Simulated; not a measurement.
## Step by step: energy of one spin order of VO2 (rutile, P4₂/mnm) over another

We look at the energy of one spin order of VO2 (rutile, P4₂/mnm) over another. The value is E(A) − E(B), in meV per atom.

A: VO2 (rutile, P4₂/mnm), 6 atoms in the cell; metallic (partly filled levels) with PBE; spin state with PBE: parallel moments, net moment 2.0 μB a cell.
```
VO2
1.0
    0.00000     0.00000     2.83859
    4.58363     0.00000     0.00000
    0.00000     4.58363     0.00000
V O
2 4
Direct
  0.00000   0.00000   0.00000
  0.50000   0.50000   0.50000
  0.00000   0.30003   0.30003
  0.00000   0.69997   0.69997
  0.50000   0.19997   0.80003
  0.50000   0.80003   0.19997
```

B: VO2 (rutile, P4₂/mnm), 6 atoms in the cell; metallic (partly filled levels) with PBE; spin state with PBE: run without spin. Conventional cell: a = b = 4.612 Å, c = 2.779 Å, α = β = γ = 90.00°.

The program with PAW potentials; structures come from PBE relaxations, nuclei static, no net charge. The program runs with its default PAW set. Other levels take these structures. The lattices are those relaxed with PBE, so at other levels the solids can be strained, which adds to the spread. A dispersion term (D3(BJ), or D4 for r2SCAN) was computed beside these levels and is taken off wherever the name lacks it. No Hubbard U is applied. No search over spin orders was made beyond those shown.

Total energies of the cells in eV, at zero smearing width. They compare only within one column; the weights balance every element.

| cell | atoms | weight | PBE | PBEsol |
|---|---|---|---|---|
| A: VO2 (rutile) | 6 | +1 | -8098.75156 | -8018.26789 |
| B: VO2 (rutile) | 6 | −1 | -8098.58772 | -8018.18106 |

PBE: (-8098.75156) − (-8098.58772) = -0.164 eV; dividing by 6 atoms gives -27 meV/atom.

PBEsol: (-8018.26789) − (-8018.18106) = -0.087 eV; dividing by 6 atoms gives -14 meV/atom.
